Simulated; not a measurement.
A self-consistent single point of a (110) slab of BP (cut from a parent of space group no. 216; 12 atoms in the cell) with the unnamed code.

Level of theory: PBE (plane waves, PAW; the unnamed code).

```
CELL_PARAMETERS angstrom
      4.56270     0.00000     0.00000
      0.00000     3.22632     0.00000
      0.00000     0.00000    22.06580
ATOMIC_POSITIONS crystal
  B  0.00000 0.75000 0.39034
  B  0.50000 0.25000 0.31723
  B  0.00000 0.75000 0.53655
  B  0.50000 0.25000 0.46345
  B  0.00000 0.75000 0.68277
  B  0.50000 0.25000 0.60966
  P  0.25000 0.75000 0.31723
  P  0.75000 0.25000 0.39034
  P  0.25000 0.75000 0.46345
  P  0.75000 0.25000 0.53655
  P  0.25000 0.75000 0.60966
  P  0.75000 0.25000 0.68277
```

Reference input (self-consistent single point, DFT, PBE, plane waves, default PAW files): basis.ecutwfc = 420 eV; kpoints.mp_grid.grid = 5 7 1; hamiltonian.xc = pbe; hamiltonian.pseudopotentials = {kind: paw} (the program's default PAW files); scf.occupations.method = fermi_dirac; scf.occupations.width = 0.05 eV. This run's input differs from it in these lines:

Unnamed-code input:
```diff
@@ -19,3 +19,3 @@
 basis:
-  ecutwfc: 420.0 eV
+  ecutwfc: 250.0 eV
 kpoints:
```

Output (repeated stretches shortened):

```
SCF iter   1: F=—  HF=-5467.800765 eV  |F-HF|=—  |Δ(HF+E_count)|=         —  Δρ=8.68e-3  dr2=6.96e-1  ethr=1.77e-3  ⟨swp⟩=9.5  Hψ=2784  notcnv=0  defer=15
all-band conjugate gradients solve this SCF's bands
preconditioner: auto → LDOS
SCF iter   2: F=—  HF=-5467.784778 eV  |F-HF|=—  |Δ(HF+E_count)|=   1.60e-2  Δρ=4.65e-3  dr2=5.21e-1  ethr=1.45e-3  ⟨swp⟩=4.3  Hψ=892  notcnv=0  defer=51
   [... lines left out ...]
SCF iter   5: F=—  HF=-5467.718424 eV  |F-HF|=—  |Δ(HF+E_count)|=   6.76e-4  Δρ=1.57e-4  dr2=1.82e-4  ethr=1.32e-5  ⟨swp⟩=2.1  Hψ=600  notcnv=0  defer=50
SCF iter   6: F=—  HF=-5467.718477 eV  |F-HF|=—  |Δ(HF+E_count)|=   5.29e-5  Δρ=4.90e-5  dr2=8.90e-6  ethr=3.79e-7  ⟨swp⟩=2.0  Hψ=649  notcnv=0  defer=50
SCF iter   7: F=—  HF=-5467.718282 eV  |F-HF|=—  |Δ(HF+E_count)|=   1.95e-4  Δρ=1.44e-5  dr2=8.03e-7  ethr=1.85e-8  ⟨swp⟩=2.1  Hψ=669  notcnv=0  defer=50
SCF iter   8: F=-5467.718282 eV  HF=-5467.718282 eV  |F-HF|=7.78e-8  |Δ(HF+E_count)|=   5.02e-7  Δρ=4.37e-6  dr2=8.03e-8  ethr=2.08e-10  ⟨swp⟩=16.2  Hψ=2818  notcnv=0
SCF 1 converged in 8 iterations: F = -5467.718282 eV  dr2 = 8.03e-8
Free energy (F): -5467.718282 eV
Internal energy: -5467.709184 eV  (E = F + TS)
E sigma→0 (E₀):  -5467.713733 eV
Entropy (-TS):   -0.009099 eV (-0.758 meV/atom)
Fermi energy:    1.186214 eV
--- Forces (eV/Å), atoms counted from 1 ---
  atom   1  B     -0.09828840     0.00000000     0.44049961
  atom   2  B     -1.78637692    -0.00000000     2.49569284
  atom   3  B     -0.26703778     0.00000000    -0.01435670
  atom   4  B     -0.26703778     0.00000000     0.01435670
  atom   5  B     -1.78637692    -0.00000000    -2.49569284
  atom   6  B     -0.09828840     0.00000000    -0.44049961
  atom   7  P      1.17277047    -0.00000000    -1.49205802
  atom   8  P      0.81627645    -0.00000000    -1.30719655
  atom   9  P      0.16259745    -0.00000000    -0.00377902
   [... lines left out ...]
  atom  12  P      1.17277047    -0.00000000     1.49205802
--- Stress (GPa, compression-positive) ---
       -1.821599       0.000000       0.000000
        0.000000      -2.189878       0.000000
        0.000000       0.000000      -1.888549
  P = ⅓ Tr σ = -1.9667 GPa (-19.667 kbar)
  The stress holds the Pulay correction. Without it, at fixed plane waves, as pw.x and ABINIT print it: P = -5.5728 GPa
```

The run converged in 8 iterations. Against the reference run the free energy rises by 151 meV/atom and the largest force goes from 3.051 to 3.069 eV/Å.

The starting cell has typed, rounded lattice constants, without a prior relaxation at this level. The slab is cut from that crystal, and its faces are unrelaxed. Its lattice was rescaled by up to half a per cent. Spin polarisation is off, though cut faces can carry moments. Forces in this geometry exceed 1 eV/Å. The cutoff lies below the one recommended for these files.
